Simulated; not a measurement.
Input and output of a self-consistent single point for PbTe (I4mm, 2 atoms in the cell) (unnamed code)

Method: PBE (plane waves, PAW; the unnamed code).

The input file:

Unnamed-code input:
```yaml
# PbTe
crystal:
  lattice:
    - [0.000000, 3.220310, 3.220310]
    - [3.220310, 0.000000, 3.220310]
    - [3.220310, 3.220310, 0.000000]
  atoms:
    - { symbol: Te, position: [0.507763, 0.507763, 0.492237] }
    - { symbol: Pb, position: [0.000000, 0.000000, 0.000000] }
basis:
  ecutwfc: 30.9 Ry
kpoints:
  mp_grid: { grid: [7, 7, 7] }
hamiltonian:
  xc: pbe
  pseudopotentials: { kind: paw }
scf:
  occupations: { method: fermi_dirac, width: 0.0037 Ry }
output:
  forces: true
  eigenvalues: true
  stress: true
```

The program printed (abridged):

```
WARN dft: RAYON_NUM_THREADS=1 ignored (pool sized by the plan → 1); use --threads N
Pseudopotentials: kind: paw
Pseudopotential: Te, paw, valence charge 16
Pseudopotential: Pb, paw, valence charge 14
Crystal: 2 atoms, lattice volume = 66.792 Å³
Basis set: ecut = 420.4159175005146 eV, 1291 PW (Γ), exchange–correlation on 64×64×64 points (8 copies of the dense FFT grid, shifted against one another)
Bands: 19, of which v1, the nominal top of the filled ones, is band 15 counted from 1 (14 counted from 0)
Symmetry: 8 space group operations
Space group: I4mm (ITA 107), of the structure as read, at distance tolerance 4.1e-5 Å
k-points: 40 of 343 (time reversal used)
Initial density: superposition of atomic densities (neutral atoms: chi_scale 0, normalization atom), corrected by the library's trained network
Initial wavefunctions: pseudopotential atomic-orbital guess
Eigensolver: davidson
Functional: x = pbe(κ = 0.804, μ = 0.2195149727645171), c = pbe(β = 0.06672455060314922)
SCF iter   1: F=—  HF=-18887.156889 eV  |F-HF|=—  |Δ(HF+E_count)|=         —  Δρ=5.51e-4  dr2=2.48e-4  ethr=1.77e-3  ⟨swp⟩=6.4  Hψ=3957  notcnv=0
all-band conjugate gradients solve this SCF's bands
preconditioner: auto → none
SCF iter   2: F=—  HF=-18887.154951 eV  |F-HF|=—  |Δ(HF+E_count)|=   1.94e-3  Δρ=3.82e-4  dr2=8.82e-5  ethr=8.26e-7  ⟨swp⟩=3.2  Hψ=2005  notcnv=0
SCF iter   3: F=—  HF=-18887.154946 eV  |F-HF|=—  |Δ(HF+E_count)|=   4.23e-6  Δρ=1.80e-4  dr2=1.40e-5  ethr=2.94e-7  ⟨swp⟩=2.0  Hψ=1100  notcnv=0
SCF iter   4: F=—  HF=-18887.154972 eV  |F-HF|=—  |Δ(HF+E_count)|=   2.55e-5  Δρ=6.36e-5  dr2=2.95e-6  ethr=4.66e-8  ⟨swp⟩=2.0  Hψ=1361  notcnv=0
SCF iter   5: F=—  HF=-18887.154970 eV  |F-HF|=—  |Δ(HF+E_count)|=   1.59e-6  Δρ=2.70e-5  dr2=5.54e-7  ethr=9.83e-9  ⟨swp⟩=2.0  Hψ=1360  notcnv=0
SCF iter   6: F=-18887.154970 eV  HF=-18887.154970 eV  |F-HF|=4.12e-8  |Δ(HF+E_count)|=   4.25e-8  Δρ=7.06e-6  dr2=3.73e-8  ethr=3.33e-10  ⟨swp⟩=4.7  Hψ=4058  notcnv=0
SCF 1 converged in 6 iterations: F = -18887.154970 eV  dr2 = 3.73e-8
SCF converged after 6 iterations
Free energy (F): -18887.154970 eV
Harris-Foulkes:  -18887.154970 eV  (|F-HF|=4.12e-8)
Internal energy: -18887.154967 eV  (E = F + TS)
E sigma→0 (E₀):  -18887.154969 eV
Entropy (-TS):   -0.000003 eV (-0.001 meV/atom)
Fermi energy:    9.262018 eV
--- Per-component energies (eV) ---
  E_band       = -312.721782
  E_kinetic    = 468.684681
  E_local      = -2370.964074  (includes V_loc(G=0)·N_el)
  E_nonlocal   = 39.832784
  E_hartree    = 1249.715559
  E_xc         = -345.702405
  E_vxc        = -237.303848  (∫ρ·V_xc dr)
  E_paw        = -15066.584803  (= ΣΔE_a)
  E_vpaw       = -712.391260  (= ΣTr[D̂ρ^β])
  E_aug_tail   = -0.000155  (compensation charges beyond the density's cutoff)
  E_ewald      = -2862.136553
  E_smearing   = -0.000003  (= −TS)
  E_closure    = 0.000000  (closes the sum)
  Σ components = -18887.154970   (vs F -18887.154970, Δ=0.00e0)
--- Forces (eV/Å), atoms counted from 1 ---
  atom   1  Te     0.00000000     0.00000000    -0.03627464
  atom   2  Pb     0.00000000     0.00000000     0.03624799
  max |Σ_I F_I| component: 2.67e-5 eV/Å
--- Stress (GPa, compression-positive) ---
        2.597089       0.000000       0.000000
        0.000000       2.597089       0.000000
        0.000000       0.000000       2.697603
  P = ⅓ Tr σ = 2.6306 GPa (26.306 kbar)
  The stress holds the Pulay correction. Without it, at fixed plane waves, as pw.x and ABINIT print it: P = 2.6079 GPa
--- Band table (eV; the first three rows and the last of 40) ---
  k-point 0: bands = ["-27.3426", "-27.3420", "-27.3368", "-27.3368", "-27.3364", "-7.8814", "-7.8814", "-7.8723", "-7.8719", "-7.8719", "-3.2474", "3.2999", "7.4667", "7.4728", "7.4728", "12.9357", "12.9357", "12.9547", "14.6564"]
  k-point 1: bands = ["-27.3426", "-27.3419", "-27.3367", "-27.3367", "-27.3363", "-7.8842", "-7.8842", "-7.8716", "-7.8692", "-7.8690", "-3.0708", "2.7237", "7.5202", "7.5253", "7.7925", "11.9856", "12.1938", "12.2103", "14.4859"]
  k-point 2: bands = ["-27.3425", "-27.3419", "-27.3366", "-27.3365", "-27.3361", "-7.8915", "-7.8914", "-7.8707", "-7.8616", "-7.8614", "-2.5714", "1.5246", "7.6803", "7.6869", "8.3190", "10.6762", "11.0258", "11.0380", "15.0455"]
  k-point 39: bands = ["-27.3428", "-27.3416", "-27.3365", "-27.3359", "-27.3359", "-7.9422", "-7.8793", "-7.8739", "-7.8477", "-7.8463", "-1.4813", "1.2645", "4.4151", "6.1680", "6.2761", "12.5037", "13.6564", "13.8493", "15.3410"]
```

The run converged in 6 iterations.

The starting cell has typed, rounded lattice constants, without a prior relaxation at this level. Its lattice was rescaled by up to half a per cent. One atom was moved a little off its site on purpose. Spin-orbit coupling is off. The unnamed code's pressure includes its estimate of the finite-basis (Pulay) stress. Another mesh or the band path of this cell gives a smaller gap, so this value is not converged in the mesh.
